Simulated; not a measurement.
# Step by step: surface energy of the Pt(100) slab, the mean of its two faces

Consider the surface energy of the Pt(100) slab, the mean of its two faces. Reaction: 7 Pt (fcc) → cell A.

A: a slab of Pt (fcc, Fm-3m) cut along (100), 7 atoms, square cell of 2.81 Å (7.9 Å²), symmetry P4/mmm, 11.8 Å thick under 16 Å of vacuum, in-plane vectors held at the crystal's; planes from bottom to top: Pt × 7; all atoms within 0.5 Å of the crystal's sites, so no reconstruction; spin state with PBE: run without spin.

The program with PAW potentials; structures come from PBE relaxations, nuclei static, no net charge. The program runs with its default PAW set. Other levels take these structures. The lattices are those relaxed with PBE, so at other levels the solids can be strained, which adds to the spread. A dispersion term (D3(BJ), or D4 for r2SCAN) was computed beside these levels and is taken off wherever the name lacks it. Spin-orbit coupling is left out.

Total energies of the cells in eV, at zero smearing width. They compare only within one column; the weights balance every element.

```json
[
 {"cell": "A: Pt(100) slab", "atoms": "7", "weight": "+1", "PBE": "-87659.26248", "LDA": "-85712.15184"},
 {"cell": "Pt (fcc)", "atoms": "1", "weight": "−7", "PBE": "-12523.01658", "LDA": "-12244.94278"}
]
```

PBE: (-87659.26248) − 7 × (-12523.01658) = 1.8536 eV; dividing by 2 × 7.888 Å² and converting at 16.022 J/m² per eV/Å² gives 1.88 J/m².

LDA: (-85712.15184) − 7 × (-12244.94278) = 2.4476 eV; dividing by 2 × 7.888 Å² and converting at 16.022 J/m² per eV/Å² gives 2.49 J/m².
